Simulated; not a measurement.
The starting structures come from a database of crystals and need not be the phases stable at ambient conditions.

**Evanescent states of Si (P6_3/mmc, not sure to be the ambient phase, 4 atoms a cell, 20.1 Å³ an atom) along the normal of (110)**

Calculation: r2SCAN (plane waves, PAW).

The gap is the functional's own, uncorrected, and κ follows it; spin-orbit coupling is left out.

Energies count from the valence-band top; κ is the least over a 6×6 mesh across the current.

```
E (eV)  κ (1/Å)  where
------  -------  -----
0.03      0.029      Γ
0.07      0.050      Γ
0.12      0.064      Γ
0.17          ?      Γ
0.23          ?      Γ
0.28          ?      Γ
0.33          ?      Γ
0.38          ?      Γ
0.42          ?      Γ
0.47      0.059      Γ
0.53      0.046      Γ
0.57      0.027      Γ
```

### Question
Some entries are withheld; supply them.

### Answer

- 0.17, κ (1/Å): 0.075
- 0.23, κ (1/Å): 0.085
- 0.28, κ (1/Å): 0.093
- 0.33, κ (1/Å): 0.086
- 0.38, κ (1/Å): 0.078
- 0.42, κ (1/Å): 0.069
